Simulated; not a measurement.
A run: IrO2 with a change (uniaxial stress, 8 GPa compression along z); r2SCAN (PAW; 500 eV plane waves; scalar-relativistic without spin-orbit coupling).

Input:

Input:
```yaml
crystal:
  lattice:
    - [4.4876941464, 0, 0]
    - [0, 4.4876941464, 0]
    - [0, 0, 3.1614586829]
  atoms:
    - { symbol: Ir, position: [0, 0, 0] }
    - { symbol: Ir, position: [0.5, 0.5, 0.5] }
    - { symbol: O, position: [0.30858691, 0.30858691, 0] }
    - { symbol: O, position: [0.80858691, 0.19141309, 0.5] }
    - { symbol: O, position: [0.19141309, 0.80858691, 0.5] }
    - { symbol: O, position: [0.69141309, 0.69141309, 0] }
basis: { ecutwfc: 500, ecutrho_ratio: 4, xc_grid: 4, fft_grid_basis: typed }
kpoints: { mp_grid: { grid: [11, 11, 15] } }
hamiltonian:
  xc: r2scan
  dispersion: none
  pseudopotentials: { kind: paw }
scf: { occupations: { method: fermi_dirac, width: 0.05 } }
relax: { f_tol: 0.005, max_steps: 50, cell: { stress_tol: 0.01, sigma_target: [0, 0, 8, 0, 0, 0] } }
output: { forces: true, stress: true }
checkpoint: { write: state.ck, write_every: 1000 }
```

Output (explanatory and most iteration lines left out):

```
Relaxation: its limit of steps is 50 (relax.max_steps)
Pseudopotential: Ir, paw, valence charge 17
Pseudopotential: O, paw, valence charge 6
Crystal: 6 atoms, lattice volume = 63.670 Å³
Basis set: ecut = 500 eV, 1583 PW (Γ), exchange–correlation on 144×144×96 points (64 copies of the dense FFT grid, shifted against one another)
Bands: 35, of which v1, the nominal top of the filled ones, is band 29 counted from 1 (28 counted from 0)
Symmetry: 16 space group operations
Space group: P42/mnm (ITA 136), of the structure as read, at distance tolerance 4.0e-5 Å
k-points: 168 of 1815
Functional: x = r2scan, c = r2scan; τ floored in thin density (d = 2e-4 eV/Å³)
SCF iter   1: F=—  HF=-26166.887756 eV  |F-HF|=—  |Δ(HF+E_count)|=         —  Δρ=9.61e-3  dr2=1.45e-2  dr2_τ=5.50e-1  ethr=1.77e-3  ⟨swp⟩=5.9  Hψ=22408  notcnv=0  defer=2
SCF iter   2: F=—  HF=-26167.085389 eV  |F-HF|=—  |Δ(HF+E_count)|=   1.98e-1  Δρ=3.02e-3  dr2=4.70e-3  dr2_τ=5.42e-4  ethr=2.50e-5  ⟨swp⟩=2.0  Hψ=12942  notcnv=0  defer=162
SCF 1 converged in 7 iterations: F = -26167.084976 eV  dr2 = 3.50e-8
relax step   1: F+E_penalty+E_count = -26167.08497644 eV  Δ(F+E_penalty+E_count) = +0.000e0 eV  max|allowed force component| = 6.052e-4 eV/Å  Δτ_max = 0.0000 Å  P = +0.003 GPa  Ω = 63.670 Å³  (7 SCF iters, dr2 threshold 1.00e-7 eV, accepted)
[... steps on the carried basis left out ...]
relax step   8: F+E_penalty+E_count = -26167.05969321 eV  Δ(F+E_penalty+E_count) = -1.556e-6 eV  max|allowed force component| = 9.168e-6 eV/Å  Δτ_max = 0.0000 Å  P = +2.667 GPa  Ω = 63.377 Å³  stress off target by 2.53e-4 GPa  SCF on the basis re-selected at this cell (its energy is not comparable with the rows above)  (4 SCF iters)
SCF converged after 4 iterations
Free energy (F): -26167.059693 eV
Internal energy: -26167.036291 eV  (E = F + TS)
E sigma→0 (E₀):  -26167.047992 eV
Entropy (-TS):   -0.023402 eV (-3.900 meV/atom)
Fermi energy:    14.352046 eV
--- Forces (eV/Å), atoms counted from 1 ---
  atom   1  Ir     0.00000000    -0.00000000     0.00000000
  atom   2  Ir     0.00000000     0.00000000     0.00000000
  atom   3  O      0.00000917     0.00000917     0.00000000
  atom   4  O      0.00000917    -0.00000917     0.00000000
  atom   5  O     -0.00000917     0.00000917     0.00000000
  atom   6  O     -0.00000917    -0.00000917     0.00000000
--- Stress (GPa, compression-positive) ---
        0.000253       0.000000       0.000000
        0.000000       0.000253       0.000000
        0.000000       0.000000       8.000000
  P = ⅓ Tr σ = 2.6668 GPa (26.668 kbar)
--- Relaxed structure (6 steps of the walk, 6 accepted, 2 SCFs on fresh bases) ---
  cell:  # Å, volume = 63.3774 Å³
    - [4.512743055053049, 6.341232795798545e-37, 0.0]
    - [6.341232795798545e-37, 4.512743055053049, 0.0]
    - [0.0, 0.0, 3.112096291044543]
  atoms:
    - { symbol: Ir, position: [1.92253218403833e-19, 2.012894185161628e-20, 0.0] }
    - { symbol: Ir, position: [0.5, 0.5, 0.49999999999999994] }
    - { symbol: O, position: [0.30690491954628074, 0.30690491954628074, 0.0] }
    - { symbol: O, position: [0.8069049195462807, 0.19309508045371923, 0.49999999999999994] }
    - { symbol: O, position: [0.19309508045371923, 0.8069049195462807, 0.49999999999999994] }
    - { symbol: O, position: [0.693095080453719, 0.693095080453719, 0.0] }
```

Without a gap, meshes like the base's 11×11×15 leave anisotropic stresses uncertain by several tenths of a GPa, and small strain energies with them. Load acts through the strain it causes; cell and atoms are relaxed under it. sigma_target is in GPa, compression positive, in the order xx, yy, zz, yz, xz, xy. Stability under load was not tested beyond the relaxation. No Hubbard U is applied, and correlation can decide whether such a compound is a metal. The final runs are not spin-polarised. The cell was made from IrO₂ in the rutile structure (space group P4_2/mnm, No. 136) by this change: uniaxial stress, 8 GPa compression along z.
